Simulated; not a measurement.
**Response to strain in ScAl3**

Base system: ScAl₃ in the Cu3Au type structure (space group Pm-3m, No. 221; a = 4.107 Å; relaxed with 0.1 eV smearing). Axes: x, y, z lie along the cube axes.

Strains are applied to the cell and any free atomic positions relax.

The values are results of PBE (PAW, no spin-orbit coupling), not measurements.

Notes on the quantities. energy relative to the base: free energy F.

```
variant                         shortest interatomic distance  energy relative to the base
------------------------------  -----------------------------  ---------------------------
base                                                 290.4 pm                   0 meV/atom
uniaxial strain ε_zz = −3.00 %                       286.1 pm                +9.2 meV/atom
uniaxial strain ε_zz = −2.40 %                       286.9 pm                +5.8 meV/atom
uniaxial strain ε_zz = −1.80 %                       287.8 pm                +3.2 meV/atom
uniaxial strain ε_zz = −1.20 %                       288.6 pm                +1.4 meV/atom
uniaxial strain ε_zz = −0.60 %                       289.5 pm                +0.4 meV/atom
```

Whether these cells are dynamically stable was not tested. All final runs are without spin polarisation.
